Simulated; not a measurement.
```
NaF
1.0
    3.26872     0.00000     0.00000
    1.63436     2.83079     0.00000
    1.63436    -0.94360     2.74424
Na F
1 1
Direct
  0.00000   0.00000   0.00000
  0.00000   0.50000   0.50000
```

No spin polarisation.

Calculations: PBE, spin-orbit coupling left out. Γ-centred 12×12×12 mesh, Fermi–Dirac width 0.05 eV.

Question: Predict the electron mass and in-plane stress.

Answer: The electron mass is 0.56 mₑ (at Γ) and the mean in-plane stress (compression positive) comes out as +1.6 GPa.

The levels and masses belong to the bands next to the band gap. The cells carry an imposed strain or load. Effective masses come from finite differences of ±0.01 Å⁻¹. No phonon test of stability was made. The cell was made from NaF in the rock salt structure (space group Fm-3m, No. 225) by this change: biaxial strain −1.67 %, plane normal [111], relaxed out of plane.
